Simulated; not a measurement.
Adsorption energy and surface dipole of H on the 1x1 (0001) surface of hcp Ru, one in a 1x1 cell, started at the site 'bridge Ru-Ru (span 2.7 Å)', worked from the runs' numbers; total energies count from the potentials' own zero.

These are PBE (plane waves to 420 eV, PAW) values and carry that method's errors.

Model: slab of 4 Ru layers, one atom each, 6.3 Å thick at the start under the adsorbate (thin: gaps and levels are the slab's own), 12x12x1 mesh, Fermi-Dirac 0.1 eV, dipole correction, 2 atoms held, the rest relaxed; start symmetry kept, larger cells not searched; no spin, no spin-orbit, no U, no dispersion correction. At the end it is bonded to 3 Ru. In PBE it is, or lies within 0.03 eV of, the lowest of the starts that converged.

| quantity | value |
|---|---|
| slab with the adsorbate | -23529.069 eV |
| clean slab, same cell and mesh | -23512.632 eV |
| reference, ½ H2(g) | -15.872 eV |
| area of the cell | 6.41 Å² |
| change of the step from the bottom to the top vacuum level | -0.042 eV |

Question: What is the adsorption energy against this reference?

Answer: E(slab + adsorbate) − E(slab) − E(reference) = -0.56 eV, so in this state the adsorbate is more stable than in the reference, at a coverage of 15.59 a nm².
